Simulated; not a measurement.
Start from LiCl in the rock salt structure (space group Fm-3m, No. 225).

```xyz
2
Lattice="0.0000 2.5752 2.5752 2.5752 0.0000 2.5752 2.5752 2.5752 0.0000" Properties=species:S:1:pos:R:3 pbc="T T T"
Li     0.0000     0.0000     0.0000
Cl     2.5752     2.5752     2.5752
```

Cartesian axes are those of the cell as printed.

Calculations: PBE (plane waves to 420 eV, PAW, no spin-orbit coupling).

For the base:

The band gap is 6.26 eV and the shortest interatomic distance is 257.5 pm. The electron mass comes out as 0.47 mₑ (at Γ).

Modification: tensile biaxial strain of 1.00 % in the plane normal to [001], as in epitaxy on a mismatched substrate; the out-of-plane cell vector and the atoms relax.

Q: What happens to the energy relative to the base?

A: The energy goes up by 0.6 meV/atom.

Q: How does this affect the band gap?

A: The band gap falls by 0.08 eV (6.26 eV → 6.18 eV).

Q: Predict the new shortest interatomic distance.

A: The shortest interatomic distance decreases by 2.1 pm (257.5 pm → 255.4 pm).

Q: How does this affect the electron mass?

A: The electron mass remains 0.47 mₑ (at Γ).

Effective masses come from finite differences of ±0.01 Å⁻¹. Semilocal Kohn–Sham gaps tend to fall short of experiment. No phonon test of stability was made.

The program is a first-principles code.
